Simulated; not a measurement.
The program is run on Zr3Al (P6_3/mmc, 8 atoms in the cell), and the run fails. The aim is a self-consistent single point with DFT, PBEsol, plane waves, default PAW files made with PBE.

Cell that was meant: a = 6.3544 Å, b = 6.3544 Å, c = 5.1879 Å, α = 90.00°, β = 90.00°, γ = 120.00°.

Part of the input:

Input:
```yaml
  pseudopotentials: { kind: paw }
scf:
  occupations: { method: gaussian, width: 0.1 }
  max_iter: 2
output:
  forces: true
  eigenvalues: true
```

Output, abridged:

```
SCF iter   1: F=—  HF=-25822.733895 eV  |F-HF|=—  |Δ(HF+E_count)|=         —  Δρ=4.24e-3  dr2=2.71e-2  ethr=1.77e-3  ⟨swp⟩=5.5  Hψ=12198  notcnv=0
all-band conjugate gradients solve this SCF's bands
preconditioner: auto → Kerker (q_TF=auto, 2.370 Å⁻¹)
SCF iter   2: F=—  HF=-25822.730690 eV  |F-HF|=—  |Δ(HF+E_count)|=   3.21e-3  Δρ=2.48e-3  dr2=1.07e-2  ethr=3.47e-5  ⟨swp⟩=3.6  Hψ=6208  notcnv=0
Error: did not converge after 2 iterations: dr2 = 1.07e-2 (threshold 1.00e-7), under the density mixer `msr1`, which `scf.mixing.algorithm: auto` chose by the deck's other keys (type `scf.mixing.algorithm: msr1` to keep it); raise `scf.max_iter`, which need not help a stalled SCF, or adjust the mixing (`scf.mixing`) or, under a smearing, its width (`scf.occupations.width`, in either direction: another width is another result); this SCF holds its density and magnetisation to the symmetry operations that it keeps, and cannot end on a state that breaks one of them: if the state sought breaks one, re-run with `crystal.symmetry.detect: false`, without `crystal.symmetry.time_reversal: [...]
```

Problem. What is wrong, and how is it fixed?

Solution. The fault is an iteration limit that is too low. The loop is cut before its threshold is met, so whatever is printed at the end is not self-consistent. To fix it, raise the limit, or leave it to the default. The run ended unconverged after 2 iterations.

An input that runs soundly differs in these lines (not the only fix; some lines may just follow from the change or write a value another way):
```diff
-  max_iter: 2
```

With that input, the run converged in 7 iterations: free energy E − TS (on the zero of these files) -25822.7288 eV; Fermi level (on the code's own zero) 11.70 eV; pressure -9.26 GPa; largest force (vector length) 0.083 eV/Å (DFT, PBEsol, plane waves, default PAW files made with PBE).

On the sound input: the starting cell comes from a database of computed structures (which also holds hypothetical and non-ambient phases and stackings), without a prior relaxation at this level. Its lattice was rescaled by a random factor within 2.5 % of one. With a pressure of about -9 GPa the cell is away from its equilibrium volume at this level. The program's pressure includes its estimate of the finite-basis (Pulay) stress.
